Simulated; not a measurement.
Consider Li in the bcc (W type) structure (space group Im-3m, No. 229; a = 3.435 Å).

The other end (x = 1) is Na in the bcc (W type) structure (space group Im-3m, No. 229): 36.25 Å³/atom, gap zero.

All numbers come from an electronic-structure code, PBEsol, PAW, cutoff 420 eV, no spin-orbit coupling, earlier PAW set.

Base values:

```
Quantity                        Result
-----------------------------  -------
Band gap                          zero
Shortest interatomic distance  2.974 Å
```

Now apply this change: Na replaces 25.0 % of the Li, ordered in a cell of 4 atoms (starting symmetry Cmmm) and fully relaxed.

Tabulated Pauling electronegativity and covalent radius: Li 0.98, 1.28 Å; Na 0.93, 1.66 Å.

Starting cell:

```yaml
crystal:
  lattice:
    - [-1.82353, 1.82353, -1.82353]
    - [1.82353, -1.82353, -1.82353]
    - [-7.29411, -7.29411, 0.00000]
  atoms:
    - { symbol: Li, position: [0.00000, 0.00000, 0.00000] }
    - { symbol: Li, position: [0.50000, 0.50000, 0.75000] }
    - { symbol: Na, position: [0.00000, 0.00000, 0.50000] }
    - { symbol: Li, position: [0.50000, 0.50000, 0.25000] }
```

**Question.** What happens to the deviation of the volume from the linear?

**Answer.** The deviation of the volume from the linear (Vegard-type) interpolation comes out as -0.6 %.

**Question.** How does this affect the mixing energy?

**Answer.** The mixing energy is +0.02 eV/atom (to 0.01 eV only: unlike meshes or grids).

**Question.** What happens to the band gap?

**Answer.** The band gap stays zero.

**Question.** What happens to the shortest interatomic distance?

**Answer.** The shortest interatomic distance increases by 0.020 Å (2.974 Å → 2.994 Å).

Each cell is one ordered arrangement of few atoms, which overstates ordering effects compared with a random alloy. Stability against distortions was not tested. Under x(Na) = 0.25, 4 atoms, Cmmm the cell changed shape so far that it is another structure.
